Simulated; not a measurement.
**How the smallest direct gap on the k points sampled of LaAlO₃ (R-3c, No. 167) moves with the method**

No measured value is used here.

```json
[
 {"level (code)": "PBE", "value (eV)": "3.59"},
 {"level (code)": "PBEsol", "value (eV)": "…"},
 {"level (code)": "r²SCAN", "value (eV)": "…"},
 {"level (code)": "HSE06", "value (eV)": "4.92"},
 {"level (code)": "PBE0", "value (eV)": "5.66"},
 {"level (code)": "r²SCAN0", "value (eV)": "6.02"}
]
```

Some entries are withheld; supply them.


- PBEsol, value (eV): 3.48
- r²SCAN, value (eV): 4.07

Computed values are for a static lattice. Levels without +SOC have no spin–orbit coupling; where heavier elements are present it shifts gaps, mostly down, and can invert bands.  Values are at the measured cell. Cutoffs and k meshes differ between the levels. The program's density-functional and Hartree–Fock values are scalar-relativistic unless marked +SOC, with PAW data made under PBE.
